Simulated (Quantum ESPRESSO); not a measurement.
**Quantum ESPRESSO run on Sr₂Hf₇O₁₆ (R-3, 25 atoms in the cell): self-consistent single point**

Computed with LDA (PZ), GBRV 1.5 ultrasoft (LDA) pseudopotentials (plane waves; Quantum ESPRESSO).

Input:

```fortran
&control
   calculation = 'scf'
   prefix = 'pwscf'
   outdir = './out'
   pseudo_dir = './'
   tprnfor = .true.
   tstress = .true.
/
&system
   ibrav = 0
   nat = 25
   ntyp = 3
   ecutwfc = 40
   ecutrho = 320
   occupations = 'smearing'
   smearing = 'fermi-dirac'
   degauss = 0.000734986
/
&electrons
   conv_thr = 1.0d-10
/
ATOMIC_SPECIES
Sr    87.6200  sr_lda_v1.uspp.F.UPF
Hf   178.4900  hf_lda_v1.uspp.F.UPF
O     15.9990  o_lda_v1.2.uspp.F.UPF
CELL_PARAMETERS angstrom
   3.174440183     1.832763894     8.861737000
  -3.174440183     1.832763894     8.861737000
   0.000000000    -3.665527788     8.861737000
ATOMIC_POSITIONS crystal
Sr    0.333670000    0.333670000    0.333670000
Sr    0.666330000    0.666330000    0.666330000
Hf    0.000000000    0.000000000    0.000000000
Hf    0.886900000    0.252320000    0.514650000
Hf    0.113100000    0.747680000    0.485350000
Hf    0.514650000    0.886900000    0.252320000
Hf    0.485350000    0.113100000    0.747680000
Hf    0.252320000    0.514650000    0.886900000
Hf    0.747680000    0.485350000    0.113100000
O     0.235757000    0.235757000    0.235757000
O     0.764243000    0.764243000    0.764243000
O     0.962780000    0.229220000    0.679610000
O     0.037220000    0.770780000    0.320390000
O     0.679610000    0.962780000    0.229220000
O     0.320390000    0.037220000    0.770780000
O     0.229220000    0.679610000    0.962780000
O     0.770780000    0.320390000    0.037220000
O     0.850680000    0.149750000    0.409810000
O     0.149320000    0.850250000    0.590190000
O     0.409810000    0.850680000    0.149750000
O     0.590190000    0.149320000    0.850250000
O     0.149750000    0.409810000    0.850680000
O     0.850250000    0.590190000    0.149320000
O     0.570130000    0.570130000    0.570130000
O     0.429870000    0.429870000    0.429870000
K_POINTS automatic
3 3 3  0 0 0
```

Output, abridged:

```
     Message from routine setup:
     using ibrav=0 with symmetry is DISCOURAGED, use correct ibrav instead
     G-vector sticks info
     --------------------
     sticks:   dense  smooth     PW     G-vecs:    dense   smooth      PW
     Sum        5227    2613    737               201719    71299   10733

     bravais-lattice index     =            0
     lattice parameter (alat)  =      18.1223  a.u.
     unit-cell volume          =    2087.5668 (a.u.)^3
     number of atoms/cell      =           25
     number of atomic types    =            3
     number of electrons       =       200.00
     number of Kohn-Sham states=          120
     kinetic-energy cutoff     =      40.0000  Ry
     charge density cutoff     =     320.0000  Ry
     scf convergence threshold =      1.0E-10
     mixing beta               =       0.7000
     number of iterations used =            8  plain     mixing
     Exchange-correlation= SLA  PZ   NOGX NOGC
                           (   1   1   0   0   0   0   0)

     crystal axes: (cart. coord. in units of alat)
               a(1) = (   0.331019   0.191114   0.924068 )
               a(2) = (  -0.331019   0.191114   0.924068 )
               a(3) = (   0.000000  -0.382227   0.924068 )

     reciprocal axes: (cart. coord. in units 2 pi/alat)
               b(1) = (  1.510489  0.872081  0.360724 )
               b(2) = ( -1.510489  0.872081  0.360724 )
               b(3) = (  0.000000 -1.744163  0.360724 )

     ./sr_lda_v1.uspp.F.UPF
     Pseudo is Ultrasoft + core correction, Zval = 10.0
     Using radial grid of  883 points,  6 beta functions with:
     Q(r) pseudized with  6 coefficients,  rinner =    1.400   1.400   1.400
                                                       1.400   1.400

     ./hf_lda_v1.uspp.F.UPF
     Pseudo is Ultrasoft + core correction, Zval = 12.0
     Using radial grid of  921 points,  8 beta functions with:
   [... lines left out ...]
        22        O      tau(  22) = (  -0.0860847  -0.2182136   1.3031581  )
        23        O      tau(  23) = (   0.0860847   0.2182136   1.4690469  )
        24        O      tau(  24) = (   0.0000000   0.0000000   1.5805172  )
        25        O      tau(  25) = (   0.0000000   0.0000000   1.1916877  )

     number of k points=     6  Fermi-Dirac smearing, width (Ry)=  0.0007
                       cart. coord. in units 2pi/alat
        k(    1) = (   0.0000000   0.0000000   0.0000000), wk =   0.0740741
        k(    2) = (   0.0000000  -0.5813876   0.1202412), wk =   0.4444444
        k(    3) = (  -0.5034964  -0.2906938   0.2404825), wk =   0.4444444
        k(    4) = (  -0.5034964   0.8720814  -0.0000000), wk =   0.4444444
        k(    5) = (   0.0000000   0.0000000   0.3607237), wk =   0.1481481
        k(    6) = (   0.0000000   1.1627751   0.1202412), wk =   0.4444444

     Dense  grid:   201719 G-vectors     FFT dimensions: ( 108, 108, 108)

     Smooth grid:    71299 G-vectors     FFT dimensions: (  75,  75,  75)

     Initial potential from superposition of free atoms

     starting charge     185.9459, renormalised to     200.0000

     negative rho (up, down):  9.436E-01 0.000E+00
     Self-consistent Calculation

     iteration #  1     ecut=    40.00 Ry     beta= 0.70
     Davidson diagonalization with overlap
     ethr =  1.00E-02,  avg # of iterations =  2.2

     negative rho (up, down):  8.907E-01 0.000E+00

     total energy              =   -1767.78584647 Ry
     estimated scf accuracy    <       9.29772545 Ry

     iteration #  2     ecut=    40.00 Ry     beta= 0.70
     Davidson diagonalization with overlap
     ethr =  4.65E-03,  avg # of iterations =  6.7

     negative rho (up, down):  8.929E-01 0.000E+00

     total energy              =   -1754.02882382 Ry
     estimated scf accuracy    <      78.35167291 Ry

     iteration #  3     ecut=    40.00 Ry     beta= 0.70
     Davidson diagonalization with overlap
     ethr =  4.65E-03,  avg # of iterations =  7.0

     negative rho (up, down):  8.947E-01 0.000E+00

     total energy              =   -1768.19275914 Ry
     estimated scf accuracy    <      30.26514243 Ry

   [... 14 blocks of this kind left out ...]

     iteration # 18     ecut=    40.00 Ry     beta= 0.70
     Davidson diagonalization with overlap
     ethr =  1.75E-12,  avg # of iterations =  2.0

     negative rho (up, down):  9.309E-01 0.000E+00

     total energy              =   -1771.34229191 Ry
     estimated scf accuracy    <          1.4E-10 Ry

     iteration # 19     ecut=    40.00 Ry     beta= 0.70
     Davidson diagonalization with overlap
     ethr =  1.00E-13,  avg # of iterations =  3.3

     negative rho (up, down):  9.309E-01 0.000E+00
     End of self-consistent calculation

          k = 0.0000 0.0000 0.0000 (  8865 PWs)   bands (ev):

   -50.3899 -50.3779 -50.3732 -50.3732 -50.3705 -50.3705 -49.8695 -22.0575
   -21.9921 -19.4980 -19.4489 -19.3602 -19.3602 -19.3590 -19.3235 -19.3235
   -19.1826 -19.1373 -19.1295 -19.1295 -19.1266 -19.1246 -19.1246 -19.0374
   -19.0374 -19.0058 -19.0058 -18.7031 -18.7031 -18.6864  -7.8805  -7.4460
    -6.4218  -6.4218  -6.3702  -6.2541  -6.2541  -6.1631  -6.1341  -6.0776
    -6.0435  -6.0435  -5.9006  -5.6148  -5.6148  -5.4360  -3.9399  -3.9399
    -3.9137  -3.7395  -3.7395  -3.6576   4.4858   4.4858   4.9423   4.9423
     5.3320   5.4473   5.4482   5.6702   5.6702   5.9631   5.9631   6.5244
     6.5244   6.5332   6.6278   6.6278   6.7383   6.7740   7.0232   7.0232
     7.0914   7.3906   7.3906   7.6516   7.6732   7.7535   7.8241   7.8241
     8.1559   8.3675   8.3746   8.3746   8.3875   8.3875   8.7088   8.7088
     8.7228   8.8258   8.8258   8.8731   8.8731   8.9812   8.9812   9.1349
     9.2759   9.5602   9.5602   9.7149  14.3916  14.6492  14.6492  14.7348
    14.7348  14.8997  15.2115  15.2724  15.2724  15.4894  15.4894  15.5150
    15.6673  16.0870  16.0871  16.3516  16.4122  16.5280  16.8282  16.8284

          k = 0.0000-0.5814 0.1202 (  8918 PWs)   bands (ev):

   -50.3861 -50.3782 -50.3751 -50.3743 -50.3716 -50.3698 -49.8695 -22.0443
   -22.0060 -19.4953 -19.4734 -19.3773 -19.3569 -19.3381 -19.2751 -19.2383
   -19.2085 -19.1686 -19.1429 -19.1287 -19.1115 -19.1091 -19.1011 -19.0714
   -19.0622 -19.0373 -19.0270 -18.7030 -18.7016 -18.6874  -7.4869  -7.1250
    -6.7525  -6.6786  -6.5755  -6.3620  -6.2666  -6.2111  -6.1647  -6.1255
    -6.0324  -5.9265  -5.8244  -5.7317  -5.4813  -5.4294  -4.0169  -3.9571
    -3.9228  -3.7675  -3.7122  -3.6377   4.5789   4.9863   5.1557   5.2775
     5.3625   5.5142   5.6057   5.7885   5.8265   5.8689   6.0258   6.2070
     6.4384   6.5093   6.5684   6.6619   6.7030   6.8708   6.9193   6.9477
     7.0587   7.2386   7.3997   7.6656   7.7280   7.7618   7.8242   7.9415
     7.9709   8.0459   8.1437   8.2703   8.4048   8.4629   8.5216   8.5966
   [... lines left out ...]
     the Fermi energy is    12.7148 ev
!    total energy              =   -1771.34229191 Ry
   [... lines left out ...]
     atom   14 type  3   force =    -0.00134796   -0.00215512    0.00244558
     atom   15 type  3   force =     0.00134796    0.00215512   -0.00244558
     atom   16 type  3   force =     0.00254036   -0.00008981    0.00244558
     atom   17 type  3   force =    -0.00254036    0.00008981   -0.00244558
     atom   18 type  3   force =    -0.00080428   -0.00354001    0.00081216
     atom   19 type  3   force =     0.00080428    0.00354001   -0.00081216
     atom   20 type  3   force =     0.00346788    0.00107347    0.00081216
     atom   21 type  3   force =    -0.00346788   -0.00107347   -0.00081216
     atom   22 type  3   force =    -0.00266359    0.00246653    0.00081216
     atom   23 type  3   force =     0.00266359   -0.00246653   -0.00081216
     atom   24 type  3   force =     0.00000000    0.00000000    0.00167039
     atom   25 type  3   force =     0.00000000    0.00000000   -0.00167039

     Total force =     0.017804     Total SCF correction =     0.000009

     negative rho (up, down):  9.309E-01 0.000E+00
          total   stress  (Ry/bohr**3)                   (kbar)     P=      -61.42
  -0.00041610   0.00000000   0.00000000          -61.21        0.00        0.00
  -0.00000000  -0.00041610   0.00000000           -0.00      -61.21        0.00
   0.00000000  -0.00000000  -0.00042030            0.00       -0.00      -61.83

   JOB DONE.
```

The run converged in 19 iterations.

The starting cell comes from a database of computed structures (which also holds hypothetical and non-ambient phases and stackings), without a prior relaxation at this level. With a pressure of about -6 GPa the cell is away from its equilibrium volume at this level.

Cost on one core of a shared machine: roughly 20 min.
